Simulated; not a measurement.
System: antifluorite Rb2S. Method: PBE0 (PAW).

Settings: plane-wave cutoff 460 eV, 6×6×6 k mesh, Fermi–Dirac smearing 0.01 eV, scalar-relativistic PAW data made under PBE.

Cell (relaxed with PBEsol):

Rb$_{2}$S is taken in the cubic space group Fm-3m (No. 225), the anti-fluorite structure, Pearson symbol cF12. Conventional cell: a = b = c = 7.674 Å, α = β = γ = 90.00°. Rb on 8c is surrounded by 4 S at 3.323 Å (tetrahedral). S on 4a has 8 Rb at 3.323 Å (cubic). (Neighbours: up to the widest gap in distance over summed covalent radii, below 1.35, at either atom; cation-cation and far metal-metal contacts left out.)
(The calculation used a cell of 3 atoms; values per cell refer to that cell.)

Q: Estimate the band gap and smallest direct gap on the k points sampled that the calculation returns.

A: 
band gap: 3.70 eV (on the SCF k mesh)
smallest direct gap on the k points sampled: 4.14 eV

Note: cell and atoms aren't relaxed at this level (pressure 0.8 GPa).

Spin–orbit coupling is not included.

Computed values are for the static lattice.

The result took very roughly 70 core-seconds.

The program is a code for electronic structure.
